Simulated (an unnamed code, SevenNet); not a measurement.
# Chalcopyrite LiInTe₂, volume per atom

Reference value: 31.88 Å³/atom (measured, temperature not stated, no zero-point or thermal correction, from a published cell, temperature and pressure not stated; as tabulated in Ma and Brik (2014), arXiv:1410.7489).

| level (code) | value (Å³/atom) | difference (%) |
|---|---|---|
| SevenNet-0 (SevenNet) | 33.90 | +6.3 |
| LDA (unnamed code) | 31.06 | -2.6 |
| BLYP (unnamed code) | 36.24 | +13.7 |
| PBE (unnamed code) | 34.08 | +6.9 |
| PBEsol (unnamed code) | 32.39 | +1.6 |
| revPBE (unnamed code) | 35.42 | +11.1 |
| PBE-D3(BJ) (unnamed code) | 31.98 | +0.3 |
| PBE-D4 (unnamed code) | 32.13 | +0.8 |
| rVV10 (unnamed code) | 33.70 | +5.7 |
| r²SCAN (unnamed code) | 33.38 | +4.7 |
| r²SCAN-D4 (unnamed code) | 32.87 | +3.1 |
| r²SCAN+rVV10 (unnamed code) | 32.66 | +2.4 |

The reference's temperature isn't stated, so close values are not ranked against it. Off by more than 3.8 % (a bound picked here): SevenNet-0 (+6.3 %), BLYP (+13.7 %), PBE (+6.9 %), revPBE (+11.1 %), rVV10 (+5.7 %), r²SCAN (+4.7 %).

The measured value isn't corrected to a static lattice, so vibrations enter the comparison. A static lattice is as a rule a little smaller than the measured one.  BLYP, revPBE: the cell is over a tenth larger than the published one, though it stayed chalcopyrite (I-42d) in the relaxation. Both functionals are known to overestimate the volumes of such solids. Cutoffs differ between the levels. The unnamed code's density-functional and Hartree–Fock values are scalar-relativistic unless marked +SOC, with PAW data made under PBE.

Machine-learned potentials (SevenNet-0) are trained on DFT data, which may include these solids.

Differences are worked out from the printed values.

The unnamed code is a program for electronic structure.
